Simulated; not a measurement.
Defect migration in alpha quartz: O vacancy, neutral cell. All values below come from PBE, PAW (plane waves to 420 eV).

243-site cell at the relaxed PBE lattice, the Γ point alone, smearing 0.01 eV, spin-polarised, no finite-size correction. Energies are static. The charge state is imposed; whether it is stable for some Fermi level was not computed. Forms of the defect that were not tried may lie lower.

This geometry (a saddle point, 4.00 eV above the lowest site run) came from a spin-restricted run:

```xyz
242
Lattice="15.0634 0.0000 0.0000 -7.5317 13.0453 0.0000 0.0000 0.0000 16.5285" Properties=species:S:1:pos:R:3 pbc="T T T"
Si    -1.1138     1.5123     1.2930
Si    -1.2018     2.0920     7.3522
Si    -1.2189     2.0689    12.8636
Si    -3.7064     6.3723     1.8095
Si    -3.6622     6.3826     7.2991
Si    -3.7017     6.4235    12.8731
Si    -6.2360    10.7262     1.8062
Si    -6.2026    10.7766     7.3366
Si    -6.2143    10.8580    12.9251
Si     3.7924     2.0957     1.8769
Si     3.8431     2.0784     7.3563
Si     3.7722     2.1212    12.9170
Si     1.3758     6.5313     1.8093
Si     1.3183     6.3755     7.3226
Si     1.3216     6.4227    12.8761
Si    -1.2060    10.7573     1.8540
Si    -1.1860    10.7892     7.3838
Si    -1.1825    10.7538    12.8622
Si     8.7892     2.0633     1.8482
Si     8.8454     2.0875     7.3681
Si     8.8215     2.0645    12.8616
Si     6.3541     6.4255     1.8454
Si     6.3471     6.4362     7.3740
Si     6.3465     6.4406    12.8106
Si     3.8434    10.8171     1.8456
Si     3.8329    10.7776     7.3608
Si     3.8032    10.7818    12.8007
Si     1.2065     2.3998     0.2106
Si     1.3435     2.1847     5.5144
Si     1.2947     2.2518    11.0345
Si    -1.1990     6.6175    -0.0004
Si    -1.1607     6.4335     5.3955
Si    -1.1905     6.6230    11.0484
Si    -3.7166    10.9700     0.0159
Si    -3.6591    10.8922     5.5030
Si    -3.7081    10.9540    11.0371
Si     6.2872     2.2825    -0.0044
Si     6.3522     2.2911     5.5118
Si     6.2744     2.2735    11.0733
Si     3.8988     6.7257    -0.0307
Si     3.8362     6.6247     5.5317
Si     3.8046     6.6365    11.0089
Si     1.3046    10.9696     0.0089
Si     1.3189    11.0112     5.5607
Si     1.2950    10.9654    10.9956
Si    11.2930     2.2524    -0.0040
Si    11.3448     2.2871     5.5375
Si    11.3376     2.2812    11.0190
Si     8.8449     6.6070    -0.0038
Si     8.8504     6.6232     5.5123
Si     8.8723     6.6476    11.0014
Si     6.3138    10.9390    -0.0192
Si     6.3330    10.9638     5.5241
Si     6.3577    11.0068    11.0366
Si     2.4128    -0.0844     3.6642
Si     2.4159    -0.0064     9.1853
Si     2.3104     0.0802    14.8530
Si     0.0571     4.2448     3.4966
Si    -0.1185     4.3441     9.2032
Si    -0.1277     4.3578    14.6870
Si    -2.5940     8.5994     3.6482
Si    -2.6235     8.6841     9.2049
Si    -2.6207     8.7036    14.7052
Si     7.3902    -0.0066     3.6991
Si     7.3752     0.0291     9.2096
Si     7.4014    -0.0044    14.7010
Si     4.9366     4.3571     3.6902
Si     4.8956     4.3589     9.2017
Si     4.9172     4.4073    14.6788
Si     2.4025     8.7563     3.7143
Si     2.3446     8.6939     9.1479
Si     2.4056     8.7231    14.6730
Si    12.4700     0.0607     3.7052
Si    12.4479     0.0127     9.1926
Si    12.3834    -0.0133    14.6691
Si     9.9076     4.3368     3.6771
Si     9.9430     4.3658     9.1681
Si     9.9074     4.3446    14.6964
Si     7.4092     8.6847     3.6873
Si     7.4431     8.7228     9.1909
Si     7.4333     8.7023    14.6866
O      0.2424     1.8359     6.6561
O      0.2116     1.7722    12.1515
O     -2.2521     6.1026     1.1316
O     -2.2673     6.0457     6.5293
O     -2.2607     6.1370    12.1761
O     -4.7944    10.4348     1.1162
O     -4.7634    10.5095     6.6337
O     -4.7730    10.5937    12.2156
O      5.1845     1.8070     1.0928
O      5.2860     1.8302     6.6522
O      5.2053     1.7900    12.2098
O      2.8135     6.3072     1.0986
O      2.7805     6.1142     6.6617
O      2.7575     6.1639    12.1616
O      0.2293    10.4963     1.1356
O      0.2749    10.5334     6.7159
O      0.2663    10.4947    12.1683
O     10.1929     1.7745     1.0905
O     10.2962     1.8102     6.6888
O     10.2460     1.8000    12.1261
O      7.8076     6.1558     1.1680
O      7.7776     6.1621     6.6490
O      7.7744     6.1501    12.0931
O      5.2650    10.4813     1.1342
O      5.2704    10.4802     6.6602
O      5.2635    10.5164    12.1395
O      0.9171     3.4991     4.6614
O      0.8058     3.6317    10.3336
O      0.8095     3.6894    15.8310
O     -1.5921     7.8142     4.6570
O     -1.6886     8.0002    10.3473
O     -1.7052     8.0122    15.8615
O     -4.0959    12.2196     4.6822
O     -4.1633    12.3264    10.2949
O     -4.2253    12.3654    15.8928
O      5.9095     3.6938     4.8164
O      5.7958     3.6570    10.3639
O      5.8332     3.6656    15.8007
O      3.3049     7.9944     4.8346
O      3.2785     7.9944    10.2860
O      3.4344     8.1046    15.7748
O      0.8077    12.3811     4.8492
O      0.7840    12.3518    10.3221
O      0.8125    12.3504    15.8355
O     10.8478     3.6610     4.8234
O     10.8629     3.6666    10.3147
O     10.8525     3.6542    15.8300
O      8.3755     8.0144     4.8138
O      8.4008     8.0441    10.3186
O      8.3569     7.9887    15.8219
O      5.8198    12.3416     4.8373
O      5.8738    12.3875    10.3265
O      5.7781    12.2972    15.7917
O      3.2839     0.7018     2.5398
O      3.3670     0.6970     8.0671
O      3.2325     0.8298    13.7369
O      1.0488     5.1483     2.5869
O      0.8549     5.0211     8.0899
O      0.8294     5.0311    13.5553
O     -1.6924     9.3654     2.5330
O     -1.6665     9.4255     8.1190
O     -1.6513     9.3713    13.5790
O      8.3221     0.6748     2.5523
O      8.3375     0.7293     8.0991
O      8.3557     0.6805    13.5738
O      5.8281     5.0348     2.5054
O      5.8702     5.0577     8.0974
O      5.8818     5.0700    13.5478
O      3.3970     9.4880     2.6576
O      3.3143     9.3990     8.0463
O      3.2868     9.4048    13.4885
O     13.5087     0.8606     2.7338
O     13.3812     0.7056     8.0525
O     13.3528     0.6900    13.5699
O     10.8560     5.0040     2.5316
O     10.9126     5.0170     8.0351
O     10.8580     5.0489    13.5789
O      8.3247     9.3559     2.5191
O      8.3807     9.3951     8.0437
O      8.4012     9.4581    13.6219
O      2.6908     2.6624     0.8268
O      2.7669     2.5216     6.2201
O      2.7206     2.5400    11.7508
O      0.2450     6.8832     0.6974
O      0.2635     6.7206     6.1312
O      0.2456     6.9112    11.7545
O     -2.2877    11.2470     0.7402
O     -2.2350    11.2094     6.2152
O     -2.2489    11.1992    11.7139
O      7.6965     2.5621     0.7518
O      7.8006     2.5347     6.2047
O      7.7188     2.5437    11.7664
O      5.3381     6.9560     0.6874
O      5.2661     6.9135     6.2512
O      5.2539     6.9143    11.6967
O      2.7436    11.2289     0.7194
O      2.7733    11.2899     6.2328
O      2.7615    11.2440    11.6398
O     12.7122     2.4803     0.7677
O     12.7958     2.5630     6.2166
O     12.7660     2.5530    11.7451
O     10.3105     6.8447     0.6557
O     10.2968     6.8754     6.2089
O     10.2993     6.9016    11.7356
O      7.7620    11.2189     0.6717
O      7.7794    11.2411     6.2125
O      7.7738    11.2935    11.7806
O      1.4671     0.9212     4.5095
O      1.4559     1.0906     9.9053
O      1.3666     1.1121    15.7048
O     -1.0201     5.2302     4.2817
O     -1.0566     5.4672     9.9096
O     -1.0839     5.4869    15.3629
O     -3.5172     9.6446     4.4749
O     -3.6254     9.7457     9.9374
O     -3.5632     9.8418    15.3811
O      6.4353     1.1199     4.3815
O      6.4117     1.1181     9.9344
O      6.4500     1.1117    15.4032
O      3.9915     5.4769     4.3900
O      3.9239     5.4671     9.8844
O      4.0017     5.5465    15.3854
O      1.4343     9.8398     4.4389
O      1.3846     9.7995     9.8598
O      1.4409     9.8120    15.3992
O     11.4610     1.1148     4.4171
O     11.4825     1.1196     9.8885
O     11.4336     1.0928    15.3864
O      8.9607     5.4626     4.3727
O      9.0132     5.5095     9.8488
O      8.9282     5.4385    15.3942
O      6.4626     9.8057     4.3866
O      6.5108     9.8479     9.9027
O      6.4325     9.7687    15.3933
O      0.1776     2.5269     1.6317
O     -1.0877     3.2542     8.4862
O     -1.0739     3.2340    13.9908
O     -3.6011     7.5518     2.9233
O     -3.4899     7.5536     8.4203
O     -3.5762     7.5950    13.9966
O     -6.1027    11.8957     2.9290
O     -6.0759    11.9437     8.4637
O     -6.1414    12.0309    14.0602
O      3.9954     3.2011     3.0508
O      3.9532     3.2541     8.4735
O      3.9173     3.3524    13.9642
O      1.4437     7.7297     2.9032
O      1.3964     7.6036     8.3947
O      1.4620     7.5635    14.0318
O     -1.0747    11.9006     3.0077
O     -1.1156    11.9876     8.4789
O     -1.0798    11.9303    13.9855
O      8.9544     3.2166     2.9858
O      8.9589     3.2736     8.4762
O      8.9679     3.2262    13.9898
O      6.4552     7.5519     3.0168
O      6.4833     7.6056     8.5013
O      6.5027     7.6170    13.9213
O      4.0145    12.0653     2.8707
O      3.9759    11.9273     8.5025
O      3.8923    11.9470    13.9347
```

Question: What happens when spin polarisation is allowed, started from 2 μB about the defect?

Answer: The energy falls by 0.11 eV, at this fixed geometry, to a broken-symmetry singlet: the total moment is zero, so the 2 μB start isn't kept, but up and down spins sit apart, with an absolute moment of 1.46 μB. The restricted run missed it.
